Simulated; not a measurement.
Subject: the energy of cell A over Rh (fcc). Reaction: 36 Rh (fcc) → cell A. The sign is products less reactants. The value is per atom of the right-hand side.

Cell A: a cell of composition Rh36, 11.88 g/cm³, strained in plane, with a, b and their angle held at those of Rh (fcc, Fm-3m); spin state with PBE: run without spin, k-point mesh 13×5×2.
```xyz
36
Lattice="2.7096 0.0000 0.0000 0.0000 8.1287 0.0000 0.0000 0.0000 23.5165" Properties=species:S:1:pos:R:3 pbc="T T T"
Rh     0.0000     0.0296     0.5478
Rh     0.0000     5.4169     4.2874
Rh     0.0000     1.8190     5.5601
Rh     0.0000     7.2338     9.3749
Rh     0.0000     3.6685    10.6558
Rh     1.3548     6.7657     2.3828
Rh     1.3548     3.1753     3.6350
Rh     1.3548     4.9595     8.7289
Rh     1.3548     1.3097    10.0581
Rh     1.3548     2.2023     1.1019
Rh     1.3548     7.6824     4.9308
Rh     1.3548     4.0517     6.1977
Rh     1.3548     0.4539     7.4703
Rh     1.3548     5.8412    11.2100
Rh     0.0000     4.5611     1.6996
Rh     0.0000     0.9113     3.0288
Rh     0.0000     6.3171     6.8269
Rh     0.0000     2.6955     8.1227
Rh     0.0000     1.7768    12.3060
Rh     0.0000     4.5183    16.0456
Rh     0.0000     8.1161    17.3183
Rh     0.0000     2.7014    21.1332
Rh     0.0000     6.2667    22.4141
Rh     1.3548     3.1694    14.1410
Rh     1.3548     6.7599    15.3932
Rh     1.3548     4.9756    20.4871
Rh     1.3548     0.4967    21.8164
Rh     1.3548     7.7328    12.8601
Rh     1.3548     2.2527    16.6890
Rh     1.3548     5.8834    17.9559
Rh     1.3548     1.3525    19.2286
Rh     1.3548     4.0940    22.9682
Rh     0.0000     5.3741    13.4578
Rh     0.0000     0.8951    14.7871
Rh     0.0000     3.6181    18.5852
Rh     0.0000     7.2396    19.8809
```

Reference: Rh (fcc, Fm-3m), 1 atom in the cell, the relaxed perfect crystal repeated, atoms not moved again; spin state with PBE: run without spin, k-point mesh 13×5×55 on the run's own vectors.

All numbers come from an electronic-structure code, plane waves with PAW, the program's default PAW set, cutoff 420 eV, 500 eV for r2SCAN. The structures are at rest with PBE, within the held lattices; other levels are single points on them. Neutral cells; Fermi-Dirac smearing of at most 0.10 eV in the solids, energies taken to zero width. The lattices are those relaxed with PBE or held as stated, so at other levels the solids can be strained, which adds to the spread. Larger cells are relaxed from a start prepared with the learned potential CHGNet, on a coarser mesh till forces fall under 0.03 eV/Å, which some starts already meet. A dispersion term (D3(BJ), or D4 for r2SCAN) was computed beside these levels and is taken off wherever the name lacks it. The PAW files were made for PBE and serve at the other functionals too. Space groups of crystals are read within 0.01 Å. Static lattices, no vibrational contributions. The structures are the rest points that the relaxations reached, not proven lowest. No correction for cell size. Cell A has symmetry Pnma within 0.02 Å and got no random move, so less symmetric positions, which may lie lower, weren't tried.

Problem. Give the value at the level r2SCAN.

Solution. 90 meV/atom, for 36 Rh (fcc) → cell A.

Problem. What do the other levels give, and how wide is the spread?

Solution. 
```json
[
 {"Method": "PBE", "value (meV/atom)": "88", "less r2SCAN": "-2"}
]
```

The levels shown span only 2 meV/atom, too little to tell them apart.
